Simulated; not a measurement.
Strongest site found for several adsorbates on wurtzite ZnO (10-10) (O + Zn on top).

Host crystal: wurtzite ZnO, with a band gap (PBE, scalar-relativistic without spin-orbit coupling).

Level of theory: PBE (plane waves to 420 eV, PAW).

Counted are starts at which the adsorbate stayed whole and on top. Thin slabs; no dispersion, zero-point or thermal terms; negative values mean binding.

| adsorbate, area an adsorbate | reference | bonded to | E_ads (eV) | shortest bond to the host (Å) |
|---|---|---|---|---|
| SiH3, 35 Å² | SiH4(g) − ½ H2(g) | O | (withheld) | 1.68 |
| Pt, 35 Å² | an atom of fcc Pt | O + 3 Zn | 2.64 | (withheld) |
| Br, 35 Å² | ½ Br2(g) | 2 Zn | -0.17 | 2.52 |
| H, 17 Å² | ½ H2(g) | O | (withheld) | (withheld) |

**Question.** Some entries are withheld; supply them.

**Answer.** 
- SiH3, 35 Å², E_ads (eV): -0.48
- Pt, 35 Å², shortest bond to the host (Å): 1.95
- H, 17 Å², E_ads (eV): 0.15
- H, 17 Å², shortest bond to the host (Å): 0.98
